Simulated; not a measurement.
Start of a relaxation of GaN-ML on WSe2 (WSe2 trigonal-prismatic (1H); GaN-ML a predicted or substrate-bound sheet, here free; layers strained to one cell):

```xyz
5
Lattice="3.2855 0.0000 0.0000 -1.6427 2.8453 0.0000 0.0000 0.0000 24.7100" Properties=species:S:1:pos:R:3 pbc="T T T"
Se     1.6427     0.9484     9.0000
W      0.0000     1.8969    10.6800
Se     1.6427     0.9484    12.3600
Ga     1.6427     0.9484    15.7100
N      0.0000     1.8969    15.7100
```

Calculation: PBE+D3(BJ) (plane waves to 420 eV, PAW). No spin–orbit coupling. Its k-point mesh 12×12×1, Fermi–Dirac width 0.01 eV. A dipole correction is on.

Held fixed: the whole cell; free forces relaxed under 0.012 eV/Å.

### Question
What does it relax into, and how much energy is released?

### Answer
The energy falls by 0.010 eV, and the end has space group P3m1, which the start had and the run cannot lower; the largest move of an atom within the cell is 0.128 Å (Ga4).

```xyz
5
Lattice="3.2855 0.0000 0.0000 -1.6427 2.8453 0.0000 0.0000 0.0000 24.7100" Properties=species:S:1:pos:R:3 pbc="T T T"
Se     1.6427     0.9484     9.0741
W      0.0000     1.8969    10.7584
Se     1.6427     0.9484    12.4398
Ga     1.6427     0.9484    15.5822
N      0.0000     1.8969    15.6056
```
